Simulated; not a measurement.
```yaml
crystal:
  lattice:
    - [16.00000, 0.00000, 0.00000]
    - [0.00000, 15.00000, 0.00000]
    - [0.00000, 0.00000, 2.39152]
  atoms:
    - { symbol: Ni, position: [0.35112, 0.50000, 0.00000] }
    - { symbol: Ni, position: [0.42434, 0.38349, 0.50000] }
    - { symbol: Ni, position: [0.42434, 0.61651, 0.50000] }
    - { symbol: Ni, position: [0.50000, 0.50000, 0.00000] }
    - { symbol: Ni, position: [0.57566, 0.38349, 0.50000] }
    - { symbol: Ni, position: [0.57566, 0.61651, 0.50000] }
    - { symbol: Ni, position: [0.64888, 0.50000, 0.00000] }
```

Calculation: PBE (plane waves to 420 eV, PAW). Mesh 1×1×26. Collinear spin, started with parallel moments, and moments remain. One-dimensional cell, images about 11 Å apart. A model structure. Symmetry and one short period hold its shape; lower forms weren't sought. No Hubbard term is applied. Fermi–Dirac width 0.05 eV. Buckling under compression is shut out by symmetry and the short period.

**Question.** Say what this body is, and give its properties.

**Answer.** Bare Ni wire along [110], 7 atoms a period. An idealised model, cut from the bulk lattice.
```
Property                                                       Result
-----------------------------------------------  --------------------
largest distance between nuclei across the axis                4.76 Å
energy over the bulk Ni                                +1028 meV/atom
net spin moment                                      5.33 μB a period
PBE gap                                          none (under 0.01 eV)
work function (PBE)                                           4.65 eV
axial stiffness dF/dε                                          105 nN
```
